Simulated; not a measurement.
Take InAs in the zinc blende structure (space group F-43m, No. 216) as the base.

```yaml
crystal:
  lattice:
    - [0.00000, 3.09316, 3.09316]
    - [3.09316, 0.00000, 3.09316]
    - [3.09316, 3.09316, 0.00000]
  atoms:
    - { symbol: As, position: [0.75000, 0.75000, 0.75000] }
    - { symbol: In, position: [0.00000, 0.00000, 0.00000] }
```

Cartesian axes are those of the cell as printed.

All numbers come from plane-wave PAW DFT at the PBE level (unnamed code 420 eV), scalar-relativistic without spin-orbit coupling.

Before the change:

The volume per atom is 29.59 Å³.

Perturbation: uniaxial stress, 1 GPa compression along z, with the cell and atoms free to relax against it.

Problem. What happens to the energy relative to the base?

Solution. The energy goes up by 2.2 meV/atom.

Problem. What does the calculation give for the volume per atom after the change?

Solution. The volume per atom falls by 0.20 Å³ (29.59 Å³ → 29.39 Å³).

Load acts through the strain it causes; cell and atoms are relaxed under it. Stability under load was not tested beyond the relaxation. All final runs are without spin polarisation.
